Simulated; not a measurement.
# SrCl2, response to strain

Consider SrCl2 in the fluorite structure (space group Fm-3m, No. 225; a = 7.041 Å). Axes: x, y, z lie along the cube axes.

Strains are applied to the cell and any free atomic positions relax.

Computed with PBE, PAW, 420 eV (without spin-orbit coupling).

Notes on the quantities. energy relative to the base: free energy F; pressure: mean of the normal stresses, compression positive.

| change | energy relative to the base | electron mass | pressure | volume per atom |
|---|---|---|---|---|
| base | 0 meV/atom | 0.38 mₑ (at Γ) | 0.00 GPa | 29.09 Å³ |
| tensor shear ε_xy = +1.71 % | +0.9 meV/atom | 0.38 mₑ (at Γ) | 0.03 GPa | 29.08 Å³ |
| tensor shear ε_xy = +0.86 % | +0.2 meV/atom | 0.38 mₑ (at Γ) | 0.01 GPa | 29.09 Å³ |
| tensor shear ε_xy = +1.14 % | +0.4 meV/atom | 0.38 mₑ (at Γ) | 0.01 GPa | 29.08 Å³ |
| tensor shear ε_xy = +0.57 % | +0.1 meV/atom | 0.38 mₑ (at Γ) | 0.01 GPa | 29.09 Å³ |
| tensor shear ε_xy = +1.43 % | +0.6 meV/atom | 0.38 mₑ (at Γ) | 0.02 GPa | 29.08 Å³ |
| tensor shear ε_xy = +2.00 % | +1.2 meV/atom | 0.39 mₑ (at Γ) | 0.04 GPa | 29.08 Å³ |
| tensor shear ε_xy = +0.29 % | 0.0 meV/atom | 0.38 mₑ (at Γ) | 0.00 GPa | 29.09 Å³ |

The levels and masses belong to the bands next to the band gap. Effective masses come from finite differences of ±0.01 Å⁻¹. No phonon test of stability was made.
